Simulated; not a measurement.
A run: KNbO3 with a change (biaxial strain −0.99 %, plane normal [001], relaxed out of plane); DFT with r2SCAN, PAW potentials and a 500 eV plane-wave cutoff, scalar-relativistic without spin-orbit coupling, earlier PAW set.

Input:

Input:
```yaml
crystal:
  lattice:
    - [3.9567341033, 0, 0]
    - [0, 3.9567341033, 0]
    - [0, 0, 4.0160791204]
  atoms:
    - { symbol: K, position: [0, 0, 0] }
    - { symbol: Nb, position: [0.5, 0.5, 0.5] }
    - { symbol: O, position: [0, 0.5, 0.5] }
    - { symbol: O, position: [0.5, 0.5, 0] }
    - { symbol: O, position: [0.5, 0, 0.5] }
basis: { ecutwfc: 500, ecutrho_ratio: 4, xc_grid: 4, fft_grid_basis: typed }
kpoints: { mp_grid: { grid: [8, 8, 8] } }
hamiltonian:
  xc: r2scan
  dispersion: none
  pseudopotentials: { paw: { folder: ./paw }, kind: paw }
scf: { occupations: { method: fermi_dirac, width: 0.05 } }
relax: { f_tol: 0.005, max_steps: 50, cell: { stress_tol: 0.01, fix: [a, b, gamma] } }
output: { forces: true, stress: true }
checkpoint: { write: state.ck, write_every: 1000 }
```

Output (explanatory and most iteration lines left out):

```
Relaxation: its limit of steps is 50 (relax.max_steps)
Pseudopotential: K, paw, valence charge 9
Pseudopotential: Nb, paw, valence charge 13
Pseudopotential: O, paw, valence charge 6
Crystal: 5 atoms, lattice volume = 62.875 Å³
Basis set: ecut = 500 eV, 1599 PW (Γ), exchange–correlation on 120×120×120 points (64 copies of the dense FFT grid, shifted against one another)
Bands: 25, of which v1, the nominal top of the filled ones, is band 20 counted from 1 (19 counted from 0)
Symmetry: 16 space group operations
Space group: P4/mmm (ITA 123), of the structure as read, at distance tolerance 4.0e-5 Å
k-points: 75 of 512
Functional: x = r2scan, c = r2scan; τ floored in thin density (d = 2e-4 eV/Å³)
SCF iter   1: F=—  HF=-7819.315398 eV  |F-HF|=—  |Δ(HF+E_count)|=         —  Δρ=8.54e-2  dr2=6.41e0  dr2_τ=5.71e-1  ethr=3.10e-3  ⟨swp⟩=7.1  Hψ=9039  notcnv=0
SCF iter   2: F=—  HF=-7818.041853 eV  |F-HF|=—  |Δ(HF+E_count)|=    1.27e0  Δρ=4.35e-2  dr2=8.57e-1  dr2_τ=2.57e-1  ethr=3.10e-3  ⟨swp⟩=3.0  Hψ=4470  notcnv=0  defer=75
SCF 1 converged in 9 iterations: F = -7817.907852 eV  dr2 = 6.67e-8
relax step   1: F+E_penalty+E_count = -7817.90785245 eV  Δ(F+E_penalty+E_count) = +0.000e0 eV  max|allowed force component| = 3.155e-29 eV/Å  Δτ_max = 0.0000 Å  P = +3.104 GPa  Ω = 62.875 Å³  fix = [a, b, gamma]  reactions: a +4.879, b +4.879 GPa  (9 SCF iters, dr2 threshold 1.00e-7 eV, accepted)
[... steps on the carried basis left out ...]
relax step   3: F+E_penalty+E_count = -7817.90798286 eV  Δ(F+E_penalty+E_count) = -5.140e-6 eV  max|allowed force component| = 1.712e-29 eV/Å  Δτ_max = 0.0000 Å  P = +3.315 GPa  Ω = 62.808 Å³  energy of the carried Pulay correction = +3.755e-5 eV  fix = [a, b, gamma]  reactions: a +4.973, b +4.973 GPa  (4 SCF iters, dr2 threshold 5.75e-9 eV, accepted)
Crystal: 5 atoms, lattice volume = 62.808 Å³
SCF iter   1: F=—  HF=-7817.907943 eV  |F-HF|=—  |Δ(HF+E_count)|=         —  Δρ=5.11e-6  dr2=3.43e-9  dr2_τ=6.20e-9  ethr=2.56e-8  ⟨swp⟩=3.7  Hψ=13888  notcnv=0
SCF iter   2: F=—  HF=-7817.907943 eV  |F-HF|=—  |Δ(HF+E_count)|=   2.51e-7  Δρ=2.76e-6  dr2=9.38e-10  dr2_τ=4.84e-10  ethr=8.57e-12  ⟨swp⟩=2.4  Hψ=3398  notcnv=0
SCF 4 converged in 6 iterations: F = -7817.907943 eV  dr2 = 1.51e-12
SCF converged after 6 iterations
Free energy (F): -7817.907943 eV
Internal energy: -7817.907943 eV  (E = F + TS)
E sigma→0 (E₀):  -7817.907943 eV
Fermi energy:    9.314655 eV
--- Forces (eV/Å), atoms counted from 1 ---
  atom   1  K     -0.00000000    -0.00000000     0.00000000
  atom   2  Nb     0.00000000     0.00000000     0.00000000
  atom   3  O      0.00000000    -0.00000000     0.00000000
  atom   4  O      0.00000000    -0.00000000     0.00000000
  atom   5  O      0.00000000     0.00000000     0.00000000
--- Stress (GPa, compression-positive) ---
        4.973116       0.000000       0.000000
        0.000000       4.973116       0.000000
        0.000000       0.000000       0.000528
  P = ⅓ Tr σ = 3.3156 GPa (33.156 kbar)
--- Relaxed structure (3 steps of the walk, 3 accepted, 1 SCFs on fresh bases) ---
  cell:  # Å, volume = 62.8080 Å³
    - [3.9567341033, 0.0, 0.0]
    - [0.0, 3.9567341033, 0.0]
    - [0.0, 0.0, 4.011818339106588]
  atoms:
    - { symbol: K, position: [3.0897050269565e-37, -3.802713879431535e-38, 0.0] }
    - { symbol: Nb, position: [0.5, 0.5, 0.49999999999999994] }
    - { symbol: O, position: [-1.3071828963610173e-37, 0.5, 0.49999999999999994] }
    - { symbol: O, position: [0.5, 0.5, 0.0] }
    - { symbol: O, position: [0.5, -2.3766961805242407e-39, 0.49999999999999994] }
```

Stability against distortions was not tested. The cell was made from KNbO₃ in the cubic perovskite structure (space group Pm-3m, No. 221) by this change: biaxial strain −0.99 %, plane normal [001], relaxed out of plane. Many cubic perovskites are stable only at high temperature; tilts and polar distortions were not tested. This is not the structure that KNbO3 has at room temperature and ambient pressure.
